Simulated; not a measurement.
The reference is BaSnO3 in the cubic perovskite structure (space group Pm-3m, No. 221; a = 4.122 Å). Axes: x, y, z lie along the cube axes.

The change: tensile biaxial strain of 1.43 % in the plane normal to [001], as in epitaxy on a mismatched substrate; the out-of-plane cell vector and the atoms relax.

Levels (PAW): PBEsol (420 eV, no SOC); r2SCAN (500 eV, no spin-orbit coupling); HSE06 (420 eV, no spin-orbit coupling).

One geometry, relaxed with PBEsol, under each level:

| level | band gap | lowest conduction level above the VBM at special points | pressure |
|---|---|---|---|
| PBEsol | 0.60 eV | Γ 0.60 eV; X 4.61 eV; Z 4.79 eV; A 5.05 eV | -2.81 GPa |
| r2SCAN | 1.39 eV | Γ 1.39 eV; X 5.36 eV; Z 5.55 eV; A 5.86 eV | -1.95 GPa |
| HSE06 | 2.32 eV | Γ 2.32 eV; X 6.52 eV; Z 6.72 eV | – |

Single points use the geometry relaxed with PBEsol. Their cutoffs differ, which shifts pressures a little. HSE06 gaps are upper bounds (no full band path). Whether these cells are dynamically stable was not tested. Labels are those of the standard path for the cell's own space group.
